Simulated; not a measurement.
Consider the following.

```yaml
crystal:
  lattice:
    - [-0.02469, 2.70685, 2.70685]
    - [2.70685, -0.02469, 2.70685]
    - [2.70685, 2.70685, -0.02469]
  atoms:
    - { symbol: Ga, position: [0.99936, 0.99936, 0.99936] }
    - { symbol: P, position: [0.25064, 0.25064, 0.25064] }
```

All values below come from r2SCAN with spin-orbit coupling, rigid bands (plane waves, PAW). Condition of this run: uniaxial stress along [111] of 2 GPa (compression positive) (the target of the relaxation). How the cell was made: cell and atoms relaxed with r2SCAN, then loaded as said.

Question: Predict the electron conductivity mass (n e² τ/σ_xx) of dilute electrons at 300 K along x, a cubic axis of the unstressed crystal.

Answer: 0.34 mₑ.

Question: What conductivity effective mass, defined in the same way, do dilute holes have along x at 300 K?

Answer: 0.37 mₑ. The y and z axes give the same values, but the stress makes both masses anisotropic: along [111] electrons are heavier and holes much lighter than across it.

Question: And the band gap?

Answer: 1.74 eV at this level; semilocal functionals usually fall short of the measured gap.

Rigid bands, one relaxation time for all states, no polarons.
